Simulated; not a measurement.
Ta, point defects

Base system: an 8-atom supercell of Ta in the bcc (W type) structure (space group Im-3m, No. 229; a = 3.320 Å) at its relaxed geometry.

One neutral defect a cell, atoms relaxed at fixed cell. With a vacancy or a substituted atom, every host atom in this small cell lies midway between repeats of the defect, so symmetry holds it in place: the 0.00 Å there comes from the cell and doesn't show that an isolated defect leaves its neighbours unmoved.

All numbers come from Kohn–Sham DFT with the PBE functional, run with PAW and 420 eV plane waves, scalar-relativistic without spin-orbit coupling, earlier PAW set.

```tsv
case	largest displacement of a host atom from its site in the perfect cell	pressure
perfect supercell	–	-0.1 GPa
Ta vacancy, symmetric start	0.00 Å	-7.5 GPa
Zr on a Ta site	0.00 Å	4.6 GPa
Li interstitial (started 1.75 Å from the nearest host atom)	[?]	[?]
H interstitial (started 1.75 Å from the nearest host atom)	0.06 Å	3.8 GPa
Mn on a Ta site, symmetric start	0.00 Å	-9.2 GPa
```

Problem. Some entries are withheld; estimate them.

Solution. 
- Li interstitial (started 1.75 Å from the nearest host atom), largest displacement of a host atom from its site in the perfect cell: 0.23 Å
- Li interstitial (started 1.75 Å from the nearest host atom), pressure: 17.1 GPa

Other magnetic orders, which the real material may have, were not ruled out. In so small a cell the defect repeats every few ångströms: this is an ordered compound, not a dilute defect. Defects with a symmetric start kept the site's symmetry and may sit on a saddle; the others started slightly shaken. Spin-polarised in the final run: Mn on a Ta site; the other runs are not. An odd electron count without spin: Ta7 (the vacancy), ZrTa7, LiTa8 and Ta8H.
